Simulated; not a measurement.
# A computed series for TiC: response to strain

The reference is TiC in the rock salt structure (space group Fm-3m, No. 225; a = 4.333 Å; relaxed with 0.1 eV smearing). Axes: x, y, z lie along the cube axes.

Strains are applied to the cell and any free atomic positions relax.

Level of theory: plane-wave PAW DFT at the PBE level (unnamed code 420 eV), spin-orbit coupling left out.

Notes on the quantities. pressure: mean of the normal stresses, compression positive; energy relative to the base: free energy F.

```json
[
 {"variant": "base", "pressure": "0.0 GPa", "energy relative to the base": "0 meV/atom", "shortest interatomic distance": "2.167 Å"},
 {"variant": "uniaxial strain ε_zz = −3.00 %", "pressure": "8.6 GPa", "energy relative to the base": "+16 meV/atom", "shortest interatomic distance": "2.102 Å"},
 {"variant": "uniaxial strain ε_zz = −2.00 %", "pressure": "5.5 GPa", "energy relative to the base": "+7.0 meV/atom", "shortest interatomic distance": "2.123 Å"},
 {"variant": "uniaxial strain ε_zz = −1.50 %", "pressure": "4.0 GPa", "energy relative to the base": "+3.9 meV/atom", "shortest interatomic distance": "2.134 Å"},
 {"variant": "uniaxial strain ε_zz = −0.50 %", "pressure": "1.3 GPa", "energy relative to the base": "+0.4 meV/atom", "shortest interatomic distance": "2.156 Å"},
 {"variant": "uniaxial strain ε_zz = +0.50 %", "pressure": "-1.2 GPa", "energy relative to the base": "+0.4 meV/atom", "shortest interatomic distance": "2.167 Å"},
 {"variant": "uniaxial strain ε_zz = +1.00 %", "pressure": "-2.4 GPa", "energy relative to the base": "+1.6 meV/atom", "shortest interatomic distance": "2.167 Å"},
 {"variant": "uniaxial strain ε_zz = +1.50 %", "pressure": "-3.5 GPa", "energy relative to the base": "+3.4 meV/atom", "shortest interatomic distance": "2.167 Å"},
 {"variant": "uniaxial strain ε_zz = +2.00 %", "pressure": "-4.6 GPa", "energy relative to the base": "+6.0 meV/atom", "shortest interatomic distance": "2.167 Å"},
 {"variant": "uniaxial strain ε_zz = +2.50 %", "pressure": "-5.6 GPa", "energy relative to the base": "+9.2 meV/atom", "shortest interatomic distance": "2.167 Å"}
]
```

Whether these cells are dynamically stable was not tested. The final runs are not spin-polarised.
